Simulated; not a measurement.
# Point defects in hypothetical rock salt GaAs

Start from a 16-atom supercell of GaAs in the rock salt structure (space group Fm-3m, No. 225; a = 5.303 Å; a hypothetical phase, not in the database extracts checked) at its relaxed geometry.

One neutral defect a cell, atoms relaxed at fixed cell.

Method: plane-wave PAW DFT at the PBEsol level (unnamed code 420 eV), no spin-orbit coupling.

```tsv
case	pressure	largest displacement of a host atom from its site in the perfect cell
perfect supercell	0.0 GPa	–
Ga on a As site (antisite)	0.6 GPa	0.09 Å
Zn on a Ga site	-0.6 GPa	0.03 Å
As on a Ga site (antisite)	0.5 GPa	0.01 Å
```

In so small a cell the defect repeats every few ångströms: this is an ordered compound, not a dilute defect. The final runs are not spin-polarised. The atoms started from random shifts of about 0.02 Å, which relaxation did not fully remove, so the displacements of 0.03 Å and 0.01 Å only say that the host atoms hardly move, and their order means nothing.
